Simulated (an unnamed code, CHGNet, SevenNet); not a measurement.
## Volume per atom of HgTe (P3₁21, No. 152, 6 atoms in the cell; start mp-358; a measured phase of this formula has another space group) at several levels of theory

No measured value is used here.

| level (code) | value (Å³/atom) |
|---|---|
| CHGNet-r²SCAN | 36.25 |
| SevenNet-0 | 33.13 |
| SevenNet-l3i5 | 33.21 |
| LDA (unnamed code) | 28.59 |
| PBE (unnamed code) | 33.73 |
| PBEsol (unnamed code) | 29.85 |
| PBE-D3(BJ) (unnamed code) | 30.26 |
| PBE-D4 (unnamed code) | 30.22 |
| r²SCAN (unnamed code) | 32.75 |
| r²SCAN-D4 (unnamed code) | 31.46 |
| r²SCAN+rVV10 (unnamed code) | 30.83 |

Density-functional levels without +SOC have no spin–orbit coupling. CHGNet-r²SCAN: the cell has another shape than the first-principles one, perhaps another minimum in the same group. CHGNet-r²SCAN, SevenNet-0, SevenNet-l3i5, LDA, PBE, PBEsol, PBE-D3(BJ), PBE-D4, r²SCAN, r²SCAN-D4, r²SCAN+rVV10: the relaxation could not lower the start's symmetry, so the cell can be a saddle point above a distorted one. The unnamed code's density-functional and Hartree–Fock values are scalar-relativistic unless marked +SOC, with PAW data made under PBE.

Machine-learned potentials (CHGNet-r²SCAN, SevenNet-0, SevenNet-l3i5) are trained on DFT data: a solid inside that data is no test of them.

A start named mp-… is a Materials Project structure, which need not be a measured phase.

The unnamed code is a program for electronic structure.
